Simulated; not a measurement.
The reference is BaO in the rock salt structure (space group Fm-3m, No. 225; a = 5.5734 Å). Axes: x, y, z lie along the cube axes.

Calculations: PBE, scalar-relativistic without spin-orbit coupling.

Base values:

- Shortest interatomic distance: 2.787 Å
- Band gap: 2.10 eV

Now apply this change: the cell is compressed by 0.58 % along y with no lateral relaxation, atoms relaxed at fixed cell.

Q: Estimate the effect on the stress, shortest interatomic distance and band gap.

A: The stress (xx, yy, zz, yz, xz, xy; compression positive) amounts to (0.28, 0.70, 0.28, 0.00, 0.00, 0.00) GPa; the shortest interatomic distance shrinks by 0.016 Å, from 2.787 Å to 2.771 Å; the band gap shrinks by 0.05 eV to 2.05 eV.

The cells carry an imposed strain or load. Whether these cells are dynamically stable was not tested.
